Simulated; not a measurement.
Bond-angle distributions (per cent of the angles at each element, bins of 10°) of a relaxed model of amorphous Cu$_{24}$Zr$_{24}$ at 7.26 g/cm³. Level of theory: PBE, scalar-relativistic without spin-orbit coupling (plane waves to 420 eV, PAW).

A CHGNet melt-quench gave the starting glass, which DFT then relaxed. The hot cell started wider than the set density and was brought back towards it in steps. It is the lowest in DFT energy of 3 quenches. It is a model cell: composition and starting density were chosen by hand, and all elements were melted together. No dispersion term was used. Its density started from a set value of 7.20 and ended at 7.26 g/cm³. The quench (nominally 110 K/ps over its main leg) was far faster than any real one, so the model tends to hold more defects than a real film. One small periodic cell is one sample of the glass; other quenches scatter about these values. Volume and shape were free in the relaxation. On a 2×2×2 Γ-centred mesh force components of up to 0.21 eV/Å stay, since the relaxation ran on one k-point at (1/4, 1/4, 1/4).

Neighbours within Cu-Cu 3.20 Å, Cu-Zr 3.78 Å, Zr-Zr 4.04 Å count as bonded. The table starts at 50°; smaller angles, which make up the rest at Zr, are counted in the percentages but not listed.

```
angle (°)  at Cu  at Zr
---------  -----  -----
50-60         11     18
60-70         20      8
70-80         10      3
80-90          5      7
90-100         5     11
100-110        7     12
110-120       13      8
120-130        9      6
130-140        8      6
140-150        5      6
150-160        3      5
160-170        3      2
170-180        1      1
```

They go with these counts of neighbours within the cut-offs, contacts between like atoms included: Cu mean 10.8, most often 10; Zr mean 15.1, most often 16.
